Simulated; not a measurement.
A periodic model of amorphous Si12B24N40:

```
CELL_PARAMETERS angstrom
      9.53806    -0.15670    -0.04202
     -0.15670     9.75242     0.37815
     -0.04202     0.37815     9.85055
ATOMIC_POSITIONS crystal
  Si 0.75121 0.80524 0.78105
  Si 0.55221 0.41053 0.46020
  Si 0.21036 0.69213 0.65969
  Si 0.08693 0.04247 0.34094
  Si 0.52217 0.60468 0.67400
  Si 0.60048 0.07159 0.77339
  Si 0.22983 0.61424 0.22465
  Si 0.49922 0.53436 0.13079
  Si 0.75581 0.16627 0.05496
  Si 0.44935 0.89979 0.66904
  Si 0.27937 0.39265 0.62975
  Si 0.77566 0.53952 0.63669
  B  0.55006 0.95193 0.40868
  B  0.67626 0.14953 0.49863
  B  0.64954 0.74287 0.02464
  B  0.68143 0.93902 0.02056
  B  0.60646 0.28911 0.28156
  B  0.35731 0.92066 0.38370
  B  0.90299 0.39787 0.10026
  B  0.96422 0.75342 0.59902
  B  0.99738 0.65160 0.20370
  B  0.07778 0.15548 0.68554
  B  0.13403 0.71257 0.95310
  B  0.47409 0.80482 0.18489
  B  0.79789 0.61758 0.14965
  B  0.09868 0.81319 0.39275
  B  0.69767 0.06590 0.26248
  B  0.05795 0.88596 0.75270
  B  0.04255 0.54915 0.49266
  B  0.26778 0.09541 0.74729
  B  0.35654 0.39340 0.33661
  B  0.11193 0.36050 0.33673
  B  0.41445 0.44870 0.87543
  B  0.00060 0.27132 0.48304
  B  0.81816 0.25941 0.66229
  B  0.86919 0.87768 0.23019
  N  0.37506 0.36844 0.48039
  N  0.12188 0.02221 0.75258
  N  0.64842 0.19209 0.19253
  N  0.43308 0.96111 0.50277
  N  0.14204 0.75597 0.81923
  N  0.91569 0.83645 0.70513
  N  0.87085 0.73716 0.19684
  N  0.75721 0.82611 0.95185
  N  0.68528 0.64401 0.74512
  N  0.41636 0.45404 0.73584
  N  0.07748 0.20934 0.36425
  N  0.17145 0.53321 0.59870
  N  0.12266 0.67400 0.08764
  N  0.50579 0.40857 0.27196
  N  0.95643 0.20021 0.60744
  N  0.09679 0.66272 0.33792
  N  0.01830 0.41302 0.43208
  N  0.55480 0.84180 0.06680
  N  0.81413 0.38775 0.70358
  N  0.88664 0.28297 0.04061
  N  0.90877 0.51708 0.16450
  N  0.91710 0.62466 0.55142
  N  0.61825 0.90806 0.72221
  N  0.66985 0.08073 0.93526
  N  0.65493 0.27954 0.41998
  N  0.77219 0.98668 0.16241
  N  0.96779 0.91128 0.33561
  N  0.21405 0.92906 0.34328
  N  0.41905 0.45799 0.00446
  N  0.10920 0.79958 0.55230
  N  0.22978 0.43161 0.26460
  N  0.47188 0.88607 0.30002
  N  0.40196 0.66486 0.19713
  N  0.39142 0.72743 0.67457
  N  0.69134 0.16426 0.64446
  N  0.66115 0.60343 0.08881
  N  0.61078 0.54756 0.53438
  N  0.21386 0.23346 0.69802
  N  0.67748 0.03230 0.40868
  N  0.40535 0.04082 0.76187
```

Methods: PBE, scalar-relativistic without spin-orbit coupling; r2SCAN, scalar-relativistic without spin-orbit coupling; HSE06, scalar-relativistic without spin-orbit coupling. Neutral PBE cell, which sets geometry, pressure and energy: sampling: a 2×2×2 Γ-centred mesh; Fermi-Dirac width 0.02 eV; no spin polarisation. Exact exchange is cut at the faces of this 10 Å cell, which leaves hybrid gaps a finite-size error.

It comes from a melt-quench run on a machine-learned potential (CHGNet), relaxed afterwards by DFT. N atoms were pushed apart during the dynamics, to hinder bonds among them. The hot cell started wider than the set density and was brought back towards it in steps. It is the lowest in DFT energy of 2 quenches. It is a model cell: composition and starting density were chosen by hand, and all elements were melted together. No dispersion term was used. The quench was far faster than any real one, so the model tends to hold more defects than a real film. A cell of this size samples the disorder only roughly. The volume was held where the preparation left it and the shape relaxed.

Give the pressure, the energy against reference phases and the spacing of the highest filled and lowest empty levels.


Pressure on a 2×2×2 Γ-centred mesh: -1.15 GPa
Largest force and stress component on that mesh (the relaxation ran on the zone centre alone): 0.07 eV/Å and 1.2 GPa
Energy relative to bulk hexagonal BN (AA') + beta Si3N4 (lowest mix at this level among the phases computed, not always the ambient ones): 0.496 eV/atom
Gap between localised states on a 2×2×2 Γ-centred mesh (PBE): 1.86 eV
Gap between localised states at the zone centre (PBE): 1.88 eV
Gap between localised states at the zone centre (r2SCAN): 2.27 eV
Gap between localised states at the zone centre (HSE06): 3.15 eV
Distance between the nearest levels spread over more than a fifth of the atoms or a third of the atoms of their main element (six at least) (PBE, zone centre): 3.45 eV

At PBE and the zone centre, how localised are the states just below and above the Fermi level (participation number: the atoms over which a state spreads)?

The highest filled state is spread over 2.9 atoms' worth, largest on N55, with weights by element (charge in smoothed Voronoi cells) N 0.87, B 0.07, Si 0.06. The lowest empty state is spread over 5.6 atoms' worth, largest on Si4, with weights by element (charge in smoothed Voronoi cells) Si 0.41, N 0.38, B 0.21.

At PBE the levels at both edges of the gap are localised (band-tail or defect states), and the nearest spread-out levels lie 3.5 eV apart at the zone centre.

Neighbours within Si-Si 2.60 Å, Si-B 2.28 Å, Si-N 2.14 Å, B-B 1.97 Å, B-N 2.00 Å, N-N 1.70 Å count as bonded. Two cations that share two anions don't count as bonded, nor two that share one unless they lie closer than Si-Si 2.38 Å, Si-B 2.09 Å, B-B 1.80 Å.

A PBE run started with 1 μB on atoms that lack a bond or may hold spare charge lost its moments; other starts weren't tried.
